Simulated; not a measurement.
## A computed series for HfO2: pressure series

Take HfO$_{2}$ in the fluorite structure (space group Fm-3m, No. 225; a = 5.059 Å) as the base.

Cell and atoms are relaxed at each pressure.

All numbers come from an electronic-structure code, r2SCAN, PAW, cutoff 500 eV, no SOC, earlier PAW set.

Notes on the quantities. enthalpy: H = E + PV relative to the base's energy.

| variant | electron mass | band gap | enthalpy | volume per atom |
|---|---|---|---|---|
| base | 0.75 mₑ across (at X) | 4.30 eV | – | 10.79 Å³ |
| pressure −2 GPa | 1.2 mₑ along k, 0.76 mₑ across (at X) | 4.28 eV | -0.14 eV/atom | 10.87 Å³ |
| pressure −1 GPa | 1.2 mₑ along k, 0.76 mₑ across (at X) | 4.29 eV | -0.07 eV/atom | 10.83 Å³ |
| pressure 3 GPa | 1.2 mₑ along k, 0.75 mₑ across (at X) | 4.33 eV | +0.20 eV/atom | 10.67 Å³ |
| pressure 7 GPa | 1.1 mₑ along k, 0.75 mₑ across (at X) | 4.37 eV | +0.47 eV/atom | 10.53 Å³ |
| pressure 15 GPa | 1.1 mₑ along k, 0.74 mₑ across (at X) | 4.43 eV | +0.98 eV/atom | 10.26 Å³ |
| pressure 30 GPa | 1.1 mₑ along k, 0.72 mₑ across (at X) | 4.54 eV | +1.93 eV/atom | 9.85 Å³ |
| pressure 50 GPa | 1.0 mₑ along k, 0.70 mₑ across (at X) | 4.66 eV | +3.12 eV/atom | 9.39 Å³ |
| pressure 75 GPa | 0.95 mₑ along k, 0.68 mₑ across (at X) | 4.78 eV | +4.55 eV/atom | 8.94 Å³ |
| pressure 100 GPa | 0.37, 1.5 mₑ (at Γ) | 4.84 eV | +5.92 eV/atom | 8.57 Å³ |

With Hf present, leaving out spin-orbit coupling can change the band edges. Load acts through the strain it causes; cell and atoms are relaxed under it. Effective masses come from finite differences of ±0.01 Å⁻¹. Along k means along the line from Γ to the band edge. Stability against distortions was not tested. Competing high-pressure phases were not computed. This is not the structure that HfO2 has at room temperature and ambient pressure.
